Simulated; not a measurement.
The parent structure is InAs in the zinc blende structure (space group F-43m, No. 216; a = 6.186 Å). Axes: x, y, z lie along the cube axes.

The values are results of PBE (PAW, scalar-relativistic without spin-orbit coupling), not measurements.

Strains are applied to the cell and any free atomic positions relax; under biaxial strain the out-of-plane vector relaxes too.

One change was made to it. Results:

```tsv
quantity	base	after
energy relative to the base (free energy F)	0 meV/atom	+1.4 meV/atom
pressure (mean of the normal stresses, compression positive)	0.0 GPa	0.6 GPa
shortest interatomic distance	5.062 bohr	5.037 bohr
```

**Question.** Name the change that was made.
A. biaxial strain −2.08 %, plane normal [111], relaxed out of plane
B. biaxial strain +0.42 %, plane normal [111], relaxed out of plane
C. biaxial strain −0.83 %, plane normal [111], relaxed out of plane
D. biaxial strain +1.25 %, plane normal [111], relaxed out of plane
E. biaxial strain −1.67 %, plane normal [111], relaxed out of plane

**Answer.** C, biaxial strain −0.83 %, plane normal [111], relaxed out of plane. For comparison, the pressure in the other runs: biaxial strain +1.25 %, plane normal [111], relaxed out of plane gives -0.8 GPa; biaxial strain −2.08 %, plane normal [111], relaxed out of plane gives 1.6 GPa; biaxial strain −1.67 %, plane normal [111], relaxed out of plane gives 1.2 GPa; biaxial strain +0.42 %, plane normal [111], relaxed out of plane gives -0.3 GPa.

A case with no gap was solved on a k-mesh chosen for an insulator, which is coarse for it. Whether these cells are dynamically stable was not tested. All final runs are without spin polarisation.
